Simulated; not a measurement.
Output of an unnamed-code run (abridged):

```
WARN output.stress: scf.convergence.dr2_threshold = 1e-7 eV (the SCF's general default) is looser than the 1.4e-9 eV advised for a printed stress (1e-10 eV for …
WARN output.stress: scf.exx.energy_threshold = 1e-6 eV is looser than the 1.4e-7 eV advised for a stress under a hybrid functional (1e-8 eV for each atom of …
WARN dft: RAYON_NUM_THREADS=1 ignored (pool sized by the plan → 1); use --threads N
Pseudopotentials: kind: paw
Pseudopotential: Cd, paw, valence charge 20
Pseudopotential: In, paw, valence charge 13
Pseudopotential: O, paw, valence charge 6
davidson cushion auto → on  (no smearing: the cushion is to keep the highest requested band from converging to the state above it …
Crystal: 14 atoms, lattice volume = 196.074 Å³
Basis set: ecut = 420 eV, 3839 PW (Γ), exchange–correlation on 90×90×90 points (8 copies of the dense FFT grid, shifted against one another)
Bands: 84, of which v1, the nominal top of the filled ones, is band 70 counted from 1 (69 counted from 0)
Symmetry: 1 space group operations
Space group: P1 (ITA 1), of the structure as read, at distance tolerance 5.8e-5 Å
k-points: 8
PAW frozen core: Cd, regenerated for the run's functional, and the local potential with it
PAW frozen core: In, regenerated for the run's functional, and the local potential with it
PAW frozen core: O, regenerated for the run's functional, and the local potential with it
Initial density: superposition of atomic densities (chi_scale 0.1, normalization cell, long waves kept (reshape's long-wave potential 0.13 eV rms))
Initial wavefunctions: pseudopotential atomic-orbital guess
Eigensolver: davidson
Functional: x = pbe(κ = 0.804, μ = 0.2195149727645171), c = pbe(β = 0.06672455060314922), warm-up for x = pbe(κ = 0.804, μ = 0.2195149727645171) + 0.25 (exact − pbe) at short range (hse, ω = 0.20786987370883472 Å⁻¹), c = pbe(β = [...]
   [... inner SCF lines left out ...]
SCF 1 stopped early in 7 iterations: F = -43440.270291 eV  dr2 = 5.54e-5
Functional: x = pbe(κ = 0.804, μ = 0.2195149727645171) + 0.25 (exact − pbe) at short range (hse, ω = 0.20786987370883472 Å⁻¹), c = pbe(β = 0.06672455060314922); HSE06 as pw.x's `hse` composes it (authors' and Libxc's form: `xc: wpbeh`)
Exchange kernel: α = 0.2500, screened, ω = 0.2079 Å⁻¹, Wigner–Seitz truncation, v(0) = 979.8815 eV·Å³, q-mesh 2×2×2, nearest image of the exchange supercell L …
SCF 2 stopped early in 6 iterations: F = -43461.749493 eV  dr2 = 1.02e-5
hybrid outer 1: dexx = +7.050e-2 eV, tail = 1.70e-4 eV
Exchange kernel: α = 0.2500, screened, ω = 0.2079 Å⁻¹, Wigner–Seitz truncation, v(0) = 979.8815 eV·Å³, q-mesh 2×2×2, nearest image of the exchange supercell L …
SCF 3 converged in 6 iterations: F = -43461.748158 eV  dr2 = 1.12e-9
hybrid outer 2: dexx = +2.318e-6 eV, tail = 6.15e-8 eV, Δε = 2.85e-3 eV (about 6.66e-5 eV left of the loop's levels), ΔF = 3.02e-3 eV/Å (tail 5.32e-4)
hybrid SCF converged: 2 outer / 12 inner (+7 warm-up), last move |dexx| = 2.32e-6 eV, tail = 6.15e-8 eV
Stability not checked (fock_operator)
Free energy (F): -43461.748158 eV
Frozen-core exchange: fock
Harris-Foulkes:  -43461.748158 eV  (|F-HF|=4.29e-10)
Internal energy: -43461.748158 eV  (E = F + TS)
E sigma→0 (E₀):  -43461.748158 eV
Fermi energy:    7.401810 eV
--- Per-component energies (eV) ---
  E_band       = -1192.300425
  E_kinetic    = 3119.731932
  E_local      = -13191.456436  (includes V_loc(G=0)·N_el)
  E_nonlocal   = 1968.745939
  E_hartree    = 5654.728631
  E_xc         = -1159.047708
  E_vxc        = -1170.342419  (∫ρ·V_xc dr)
  E_exx        = -462.548540  (= α·E_x^exact, valence–valence)
  E_paw        = -26215.289799  (= ΣΔE_a)
  E_vpaw       = -2303.349988  (= ΣTr[D̂ρ^β])
  E_aug_tail   = 0.006856  (compensation charges beyond the density's cutoff)
  E_ewald      = -13177.246646
  E_core_change = 0.627609  (= ΣΔE_core)
  E_smearing   = -0.000000  (= −TS)
  E_closure    = 0.000003  (closes the sum)
  Σ components = -43461.748158   (vs F -43461.748158, Δ=-7.28e-12)
--- Forces (eV/Å), atoms counted from 1 ---
  atom   1  Cd    -0.12875304     0.04365715    -0.20825161
  atom   2  Cd    -0.19374034     0.10912412    -0.53781784
  atom   3  In    -0.29940079     0.29564048     0.36480887
  atom   4  In    -0.14123788    -0.05788743    -0.25811736
  atom   5  In    -0.09611336     0.00881743     0.03505090
  atom   6  In     0.07545075     0.23842966    -0.14707457
  atom   7  O      0.19275909    -0.07327481     0.01879142
  atom   8  O     -0.05703836     0.01758000    -0.22943859
  atom   9  O     -0.11562191    -0.28361662     0.18155839
  atom  10  O      0.04769482    -0.53706947    -0.04094792
  atom  11  O     -0.06167950     0.40748776     0.12688521
  atom  12  O      0.46386858     0.42289759     0.39842304
  atom  13  O      0.49116053    -0.36758146     0.04278968
  atom  14  O     -0.17737910    -0.22423546     0.25335607
  max |Σ_I F_I| component: 3.10e-5 eV/Å
--- Stress (GPa, compression-positive) ---
       -1.425561      -0.280796       0.026942
       -0.280796      -1.290425      -0.075820
        0.026942      -0.075820      -1.607121
  P = ⅓ Tr σ = -1.4410 GPa (-14.410 kbar)
  The stress holds the Pulay correction. Without it, at fixed plane waves, as pw.x and ABINIT print it: P = -1.6726 GPa
--- Band table (eV; the first three rows and the last of 8) ---
  k-point 0: bands = ["-97.0029", "-96.9520", "-56.7740", "-56.7616", "-56.7506", "-56.7175", "-56.7106", "-56.7063", "-11.5260", "-10.9668", "-10.9279", "-10.8479", "-10.6225", "-10.4127", "-10.3736", "-10.3062", "-6.0748", "-6.0709", "-6.0410", [...]
  k-point 1: bands = ["-97.0029", "-96.9519", "-56.7740", "-56.7616", "-56.7506", "-56.7175", "-56.7106", "-56.7063", "-11.2929", "-10.9023", "-10.8831", "-10.8088", "-10.7023", "-10.5894", "-10.5018", "-10.4286", "-5.9674", "-5.9610", "-5.9036", [...]
  k-point 2: bands = ["-97.0029", "-96.9519", "-56.7740", "-56.7616", "-56.7506", "-56.7174", "-56.7106", "-56.7063", "-11.3100", "-10.9174", "-10.8541", "-10.7673", "-10.7099", "-10.5641", "-10.5054", "-10.4829", "-5.9848", "-5.9753", "-5.9161", [...]
  k-point 7: bands = ["-97.0029", "-96.9519", "-56.7740", "-56.7616", "-56.7506", "-56.7175", "-56.7106", "-56.7063", "-11.2561", "-10.9334", "-10.8337", "-10.8025", "-10.7773", "-10.6071", "-10.5528", "-10.3505", "-5.9729", "-5.9707", "-5.9234", [...]
```

The structure:

```
CELL_PARAMETERS angstrom
      0.00000     4.61102     4.61102
      4.61102     0.00000     4.61102
      4.61102     4.61102     0.00000
ATOMIC_POSITIONS crystal
  Cd 0.24854 0.25098 0.25025
  Cd 0.00250 0.00832 0.99840
  In 0.12111 0.62431 0.62792
  In 0.62459 0.62985 0.12358
  In 0.62238 0.12748 0.62412
  In 0.62553 0.62468 0.62408
  O  0.86328 0.86048 0.86171
  O  0.83441 0.39155 0.38588
  O  0.86194 0.85954 0.42077
  O  0.39313 0.82812 0.39467
  O  0.41192 0.86385 0.85815
  O  0.38696 0.38734 0.38140
  O  0.86700 0.41072 0.85955
  O  0.38669 0.38280 0.83951
```

Problem. Reconstruct the input of this run.

Solution. Other spellings and defaults could give the same log, and not every line can be read from it. The input that was run (DFT, HSE06, plane waves, PAW files made with PBE):

Unnamed-code input:
```yaml
# CdIn2O4
crystal:
  lattice:
    - [0.000000, 4.611020, 4.611020]
    - [4.611020, 0.000000, 4.611020]
    - [4.611020, 4.611020, 0.000000]
  atoms:
    - { symbol: Cd, position: [0.248545, 0.250975, 0.250254] }
    - { symbol: Cd, position: [0.002504, 0.008317, -0.001604] }
    - { symbol: In, position: [0.121110, 0.624309, 0.627922] }
    - { symbol: In, position: [0.624586, 0.629850, 0.123580] }
    - { symbol: In, position: [0.622380, 0.127483, 0.624117] }
    - { symbol: In, position: [0.625535, 0.624676, 0.624077] }
    - { symbol: O, position: [0.863284, 0.860476, 0.861710] }
    - { symbol: O, position: [0.834412, 0.391546, 0.385884] }
    - { symbol: O, position: [0.861942, 0.859537, 0.420773] }
    - { symbol: O, position: [0.393125, 0.828122, 0.394668] }
    - { symbol: O, position: [0.411923, 0.863852, 0.858146] }
    - { symbol: O, position: [0.386961, 0.387338, 0.381405] }
    - { symbol: O, position: [0.867001, 0.410722, 0.859555] }
    - { symbol: O, position: [0.386689, 0.382797, 0.839512] }
basis:
  ecutwfc: 420.0
kpoints:
  mp_grid: { grid: [2, 2, 2] }
hamiltonian:
  xc: hse06
  pseudopotentials: { paw: { folder: ./paw }, kind: paw }
scf:
  occupations: { method: fixed }
output:
  forces: true
  eigenvalues: true
  stress: true
```

The starting cell comes from a database of computed structures (which also holds hypothetical and non-ambient phases and stackings), without a prior relaxation at this level. Its atoms were displaced at random from the sites of space group no. 227. The unnamed code's pressure includes its estimate of the finite-basis (Pulay) stress.

The unnamed code is an electronic-structure program.
